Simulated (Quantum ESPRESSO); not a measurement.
A self-consistent single point of a (001) slab of Tc (cut from a parent of space group no. 194; 6 atoms in the cell) with Quantum ESPRESSO.

Computed with PBE, SSSP 1.1.2 efficiency (PBE) pseudopotentials (plane waves; Quantum ESPRESSO).

```yaml
crystal:
  lattice:
    - [2.73658, 0.00000, 0.00000]
    - [-1.36829, 2.36995, 0.00000]
    - [0.00000, 0.00000, 20.98730]
  atoms:
    - { symbol: Tc, position: [0.29329, 0.66014, 0.23364] }
    - { symbol: Tc, position: [0.67281, 0.32076, 0.33957] }
    - { symbol: Tc, position: [0.29721, 0.67491, 0.45482] }
    - { symbol: Tc, position: [0.66346, 0.31442, 0.54786] }
    - { symbol: Tc, position: [0.38319, 0.68522, 0.65704] }
    - { symbol: Tc, position: [0.69004, 0.34455, 0.76707] }
```

Reference input (self-consistent single point, DFT, PBE, plane waves, SSSP 1.1.2 efficiency (PBE) pseudopotentials): ecutwfc = 60 Ry; occupations = smearing; smearing = methfessel-paxton; degauss = 0.0099958 Ry; mixing_mode = local-TF; potentials = {Tc: Tc_ONCV_PBE-1.0.oncvpsp.upf}; K_POINTS = automatic 7 7 1 0 0 0; conv_thr = 1e-11 Ry; mixing_beta = 0.2. This run's input differs from it in these lines:

```diff
@@ -32,3 +32,3 @@
 K_POINTS automatic
-7 7 1  0 0 0
+8 8 1  0 0 0
 CELL_PARAMETERS angstrom
```

Output, abridged:

```
     Self-consistent Calculation

     iteration #  1     ecut=    60.00 Ry     beta= 0.20

     total energy              =    -967.45915855 Ry
     estimated scf accuracy    <       6.21658361 Ry

     iteration #  2     ecut=    60.00 Ry     beta= 0.20

     total energy              =    -967.30598323 Ry
     estimated scf accuracy    <       3.40908818 Ry

     iteration #  3     ecut=    60.00 Ry     beta= 0.20

     total energy              =    -967.34710548 Ry
     estimated scf accuracy    <       0.42283217 Ry

   [... 25 blocks of this kind left out ...]

     iteration # 29     ecut=    60.00 Ry     beta= 0.20

     total energy              =    -967.33976085 Ry
     estimated scf accuracy    <          1.8E-11 Ry

     iteration # 30     ecut=    60.00 Ry     beta= 0.20
     End of self-consistent calculation

     the Fermi energy is    12.7153 ev

!    total energy              =    -967.33976085 Ry
     estimated scf accuracy    <          2.2E-12 Ry
     smearing contrib. (-TS)   =      -0.00001463 Ry
     internal energy E=F+TS    =    -967.33974623 Ry

     convergence has been achieved in  30 iterations

     Forces acting on atoms (cartesian axes, Ry/au):

     atom    1 type  1   force =     0.01306914   -0.00093118    0.05763752
     atom    2 type  1   force =    -0.01741286    0.00282824   -0.03710806
     atom    3 type  1   force =     0.02539033   -0.00996988   -0.10291764
     atom    4 type  1   force =    -0.01533885    0.01121687    0.07928112
     atom    5 type  1   force =    -0.01005477   -0.00365811    0.07006714
     atom    6 type  1   force =     0.00434701    0.00051406   -0.06696007

     Total force =     0.180808     Total SCF correction =     0.000008

          total   stress  (Ry/bohr**3)                   (kbar)     P=      -32.78
  -0.00019867   0.00004954  -0.00012890          -29.22        7.29      -18.96
   0.00004954  -0.00012653   0.00001485            7.29      -18.61        2.18
  -0.00012890   0.00001485  -0.00034341          -18.96        2.18      -50.52

   JOB DONE.
```

The run converged in 30 iterations. Against the reference run the free energy goes up by 19.4 meV/atom and the largest force goes from 2.810 to 2.737 eV/Å.

The starting cell comes from a database of computed structures (which also holds hypothetical and non-ambient phases and stackings), without a prior relaxation at this level. The slab is cut from that crystal, and its faces are unrelaxed. Its atoms were displaced at random. Spin polarisation is off. Forces in this geometry exceed 1 eV/Å.

Cost on one core of a shared machine: roughly 7 min.
